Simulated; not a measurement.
GaSb in the zinc blende type, held in plane at the (001) lattices named and relaxed along the normal at PBE; compressive side. Strains count from the cubic lattice with the volume of the relaxed GaSb cell; the GaSb labels count from that cell's own in-plane lattice, which came out slightly longer, so the two differ by about 0.1 %. Left out are strains over 5 %, unequal in-plane strains and gaps under 0.1 eV.

Methods: PBE (plane waves to 420 eV, PAW); HSE06 (plane waves to 420 eV, PAW). Geometries and values that name no level are of the first. No spin–orbit coupling; with elements this heavy it can move edges by tenths of an eV. HSE06 ran on meshes of its own (5×5×3); its edges and gaps are taken over the mesh and over extra points off it, mostly where PBE has its edges.

```json
[
 {"in-plane lattice of": "InP", "in-plane strain (%)": "-4.090", "HSE06 gap (eV)": "0.63"},
 {"in-plane lattice of": "InP +1 %", "in-plane strain (%)": "-3.140", "HSE06 gap (eV)": "0.60"},
 {"in-plane lattice of": "GaSb -3 %", "in-plane strain (%)": "-2.890", "HSE06 gap (eV)": "0.59"},
 {"in-plane lattice of": "GaSb -2 %", "in-plane strain (%)": "-1.890", "HSE06 gap (eV)": "0.55"},
 {"in-plane lattice of": "InP +3 %", "in-plane strain (%)": "-1.220", "HSE06 gap (eV)": "withheld"},
 {"in-plane lattice of": "GaSb -1 %", "in-plane strain (%)": "-0.8900", "HSE06 gap (eV)": "0.50"}
]
```

Task: Fit y = a + b x to the rows shown by least squares, with x the second column and y the third, and predict the withheld row.

Result: The fit gives a = 0.469 and b = -0.0408, with a root-mean-square miss of 0.004 on the rows shown. At x = -1.220 it predicts 0.52; the run gives 0.52, a miss of 0.00.
